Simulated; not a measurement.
## (GaAs)18/(AlAs)2 wurtzite (0001) superlattice on GaAs (GaAs and AlAs held in this type, which need not be the stable form)

A (0001) superlattice of 18 layers of GaAs and 2 of AlAs (both in the wurtzite type), in-plane lattice that of GaAs; the cell holds Ga18As20Al2 (GaAs and AlAs held in this type, which need not be the stable form).

Values marked by level come from PBE (plane waves to 420 eV, PAW); HSE06 (plane waves to 420 eV, PAW). Geometries and values that name no level are of the first. Spin–orbit coupling is left out; PBE gaps are too small against experiment. Its k-point mesh 9×9×1, Fermi–Dirac width 0.01 eV. HSE06 ran on meshes of its own (6×6×1); its edges and gaps are taken over the mesh and over extra points off it, mostly where PBE has its edges.

| Property | Value |
|---|---|
| period | 66.68 Å |
| in-plane lattice vector | 4.050 Å |
| PBE gap of the superlattice over the mesh and listed points off it | 0.26 eV |
| HSE06 gap of the superlattice over the mesh and listed points off it | 1.08 eV |

```yaml
crystal:
  lattice:
    - [4.04958, 0.00000, 0.00000]
    - [-2.02479, 3.50704, 0.00000]
    - [0.00000, 0.00000, 66.68418]
  atoms:
    - { symbol: Ga, position: [0.33333, 0.66667, 0.00019] }
    - { symbol: As, position: [0.33333, 0.66667, 0.03758] }
    - { symbol: Ga, position: [0.66667, 0.33333, 0.05016] }
    - { symbol: As, position: [0.66667, 0.33333, 0.08759] }
    - { symbol: Ga, position: [0.33333, 0.66667, 0.10018] }
    - { symbol: As, position: [0.33333, 0.66667, 0.13762] }
    - { symbol: Ga, position: [0.66667, 0.33333, 0.15021] }
    - { symbol: As, position: [0.66667, 0.33333, 0.18765] }
    - { symbol: Ga, position: [0.33333, 0.66667, 0.20023] }
    - { symbol: As, position: [0.33333, 0.66667, 0.23767] }
    - { symbol: Ga, position: [0.66667, 0.33333, 0.25026] }
    - { symbol: As, position: [0.66667, 0.33333, 0.28770] }
    - { symbol: Ga, position: [0.33333, 0.66667, 0.30029] }
    - { symbol: As, position: [0.33333, 0.66667, 0.33773] }
    - { symbol: Ga, position: [0.66667, 0.33333, 0.35032] }
    - { symbol: As, position: [0.66667, 0.33333, 0.38776] }
    - { symbol: Ga, position: [0.33333, 0.66667, 0.40035] }
    - { symbol: As, position: [0.33333, 0.66667, 0.43779] }
    - { symbol: Ga, position: [0.66667, 0.33333, 0.45038] }
    - { symbol: As, position: [0.66667, 0.33333, 0.48782] }
    - { symbol: Ga, position: [0.33333, 0.66667, 0.50041] }
    - { symbol: As, position: [0.33333, 0.66667, 0.53785] }
    - { symbol: Ga, position: [0.66667, 0.33333, 0.55044] }
    - { symbol: As, position: [0.66667, 0.33333, 0.58788] }
    - { symbol: Ga, position: [0.33333, 0.66667, 0.60047] }
    - { symbol: As, position: [0.33333, 0.66667, 0.63791] }
    - { symbol: Ga, position: [0.66667, 0.33333, 0.65050] }
    - { symbol: As, position: [0.66667, 0.33333, 0.68793] }
    - { symbol: Ga, position: [0.33333, 0.66667, 0.70052] }
    - { symbol: As, position: [0.33333, 0.66667, 0.73796] }
    - { symbol: Ga, position: [0.66667, 0.33333, 0.75055] }
    - { symbol: As, position: [0.66667, 0.33333, 0.78798] }
    - { symbol: Ga, position: [0.33333, 0.66667, 0.80057] }
    - { symbol: As, position: [0.33333, 0.66667, 0.83800] }
    - { symbol: Ga, position: [0.66667, 0.33333, 0.85061] }
    - { symbol: As, position: [0.66667, 0.33333, 0.88804] }
    - { symbol: Al, position: [0.33333, 0.66667, 0.90040] }
    - { symbol: As, position: [0.33333, 0.66667, 0.93774] }
    - { symbol: Al, position: [0.66667, 0.33333, 0.95016] }
    - { symbol: As, position: [0.66667, 0.33333, 0.98751] }
```
